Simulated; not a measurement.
The reference is MoP (space group P-6m2, No. 187; a = 3.235 Å, c = 3.182 Å). Axes: x lies along a and z along c of the hexagonal cell.

Calculations: r2SCAN, scalar-relativistic without spin-orbit coupling.

Strains are applied to the cell and any free atomic positions relax.

One change was made to it. Results:

```json
[
 {"quantity": "energy relative to the base (free energy F)", "base": "0 meV/atom", "after": "+16 meV/atom"},
 {"quantity": "pressure (mean of the normal stresses, compression positive)", "base": "0.0 GPa", "after": "-8.6 GPa"}
]
```

Task: Which of these changes matches the shifts?
(A) strain tensor (xx, yy, zz, yz, xz, xy) = (+2.15, −2.66, −1.17, +0.16, +0.91, −0.05) %
(B) uniaxial strain ε_zz = +2.08 %
(C) isotropic strain +1.35 %
(D) isotropic strain −0.98 %
(E) tensor shear ε_yz = +3.11 %

Result: C, isotropic strain +1.35 %. For comparison, the energy relative to the base in the other runs: tensor shear ε_yz = +3.11 % gives +30 meV/atom; strain tensor (xx, yy, zz, yz, xz, xy) = (+2.15, −2.66, −1.17, +0.16, +0.91, −0.05) % gives +19 meV/atom; uniaxial strain ε_zz = +2.08 % gives +9.6 meV/atom; isotropic strain −0.98 % gives +9.4 meV/atom.

Without a gap, meshes like the base's 17×17×15 leave anisotropic stresses uncertain by several tenths of a GPa, and small strain energies with them. Stability against distortions was not tested. All final runs are without spin polarisation. An odd electron count without spin: MoP.
